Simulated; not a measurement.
Terminations of the (001) face of anatase TiO2 against the chemical potential of O. Δμ(O) runs from -4.57 eV (Ti-rich) to 0 (O-rich), a span set by the bulk's formation energy; reservoirs: ½ O2(g), hcp Ti. Values are surface energies in J/m², without vibrational terms. Labels give the top and bottom planes; other terminations than these are not in the comparison. Both slabs are 1×1 cells relaxed within the symmetry of the ideal cut. This leaves out the sideways shift of the surface oxygens and the larger reconstructions, which lower the energy of the real O-terminated face. No starting magnetic moments were set, though the Ti-terminated slab is reduced and could carry some.

All values below come from PBE (plane waves to 420 eV, PAW).

```tsv
Δμ(O) (eV)	O / O (stoichiometric)	Ti / Ti (excess 1 Ti)
-4.57	1.04	1.63
-3.66	1.04	2.64
-2.74	1.04	3.66
-1.83	1.04	4.67
-0.91	1.04	5.69
0.00	1.04	6.70
```
